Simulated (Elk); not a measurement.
Elk run on CdPt3 (Cmmm, 4 atoms in the cell): self-consistent single point.

Computed with PBEsol, all-electron FP-LAPW, Elk's shipped species files, APW+lo basis with extra local orbitals (Elk).

The change in words: lattice scaled by 0.98. Reference geometry:
```
CdPt3
1.0
    2.88572    -3.93101     0.00000
    2.88572     3.93101     0.00000
    0.00000     0.00000     2.83469
Cd Pt
1 3
Cartesian
  0.00000   0.00000   0.00000
  2.88572   0.00000   0.00000
  1.44286   1.96551   1.41735
  1.44286  -1.96551   1.41735
```

Reference input (self-consistent single point, DFT, PBEsol, all-electron FP-LAPW, Elk's shipped species files, APW+lo basis with extra local orbitals): xctype = 22; rgkmax = 7.5; stype = 3; swidth = 0.00183747 Ha; ngridk = 5 5 8; gmaxvr = 16 1/bohr; nxlo = 2; lorbcnd = true; rmtscf = 0.89; lmaxi = 2. This run's input differs from it in these lines:

```diff
@@ -31,5 +31,5 @@
 avec
-    5.4532299210   -7.4285322932    0.0000000000
-    5.4532299210    7.4285322932    0.0000000000
-    0.0000000000    0.0000000000    5.3567877482
+    5.3441643777   -7.2799620252    0.0000000000
+    5.3441643777    7.2799620252    0.0000000000
+    0.0000000000    0.0000000000    5.2496516153
```

Output, abridged:

```
│ Self-consistent loop started │
│ Loop number : 1 │
 total energy                :     -60910.6983275
│ Loop number : 2 │
 total energy                :     -60911.9762432
RMS change in Kohn-Sham potential (target) :   0.1851896134     (  0.1000000000E-05)
Absolute change in total energy (target)   :    1.277915764     (  0.1000000000E-03)
│ Loop number : 3 │
 total energy                :     -60914.5585202
RMS change in Kohn-Sham potential (target) :   0.1711250716     (  0.1000000000E-05)
Absolute change in total energy (target)   :    2.901755896     (  0.1000000000E-03)
│ Loop number : 4 │
   [... lines left out ...]
Absolute change in total energy (target)   :   0.3759559404E-03 (  0.1000000000E-03)
│ Loop number : 19 │
 total energy                :     -60918.4098446
RMS change in Kohn-Sham potential (target) :   0.2693718132E-06 (  0.1000000000E-05)
Absolute change in total energy (target)   :   0.2080769627E-03 (  0.1000000000E-03)
│ Loop number : 20 │
 total energy                :     -60918.4098789
RMS change in Kohn-Sham potential (target) :   0.5265198732E-07 (  0.1000000000E-05)
Absolute change in total energy (target)   :   0.1778226579E-04 (  0.1000000000E-03)
Convergence targets achieved

│ Loop number : 21 │

Energies :
 Fermi                       :     0.423586894574
 total energy                :     -60918.4098910

Density of states at Fermi energy :    45.25097971
 (states/Hartree/unit cell)

Estimated indirect band gap :   0.5800629261E-03
 from k-point     26 to k-point     28
Estimated direct band gap   :   0.6892281283E-02
 at k-point     28

Charges :
 core                        :    174.0000000
 valence                     :    108.0000000
 interstitial                :    6.248170021
 muffin-tins (core leakage)
  species :    1 (Cd)
   atom    1                 :    46.16328850     (  0.1136183720E-02)
  species :    2 (Pt)
   atom    1                 :    76.51473725     (  0.7860753770E-03)
   atom    2                 :    76.53690212     (  0.7910682336E-03)
   atom    3                 :    76.53690212     (  0.7910682336E-03)
 total in muffin-tins        :    275.7518300
 total calculated charge     :    281.9861036
 total charge                :    282.0000000
 error                       :   0.1389643671E-01

│ Self-consistent loop stopped │
```

The run converged in 21 iterations. The count includes the last loop, which Elk runs after its targets are met. Against the reference run the free energy goes down by 1.5 meV/atom. This is close to what the loop's energy target (0.0001 Ha per cell) leaves open, so the two cells are nearly level in energy and their order isn't settled.

The starting cell comes from a database of computed structures (which also holds hypothetical and non-ambient phases and stackings), without a prior relaxation at this level. For this run, on top of that: lattice scaled by 0.98. Spin-orbit coupling is off. Spin polarisation is off. Values depend on the basis (sphere radii, cutoffs, local orbitals), which need not be converged. The log's line on a gap gives a spacing of levels on this mesh, which the program prints for metals too.

Cost on one core of a shared machine: roughly 2 min.
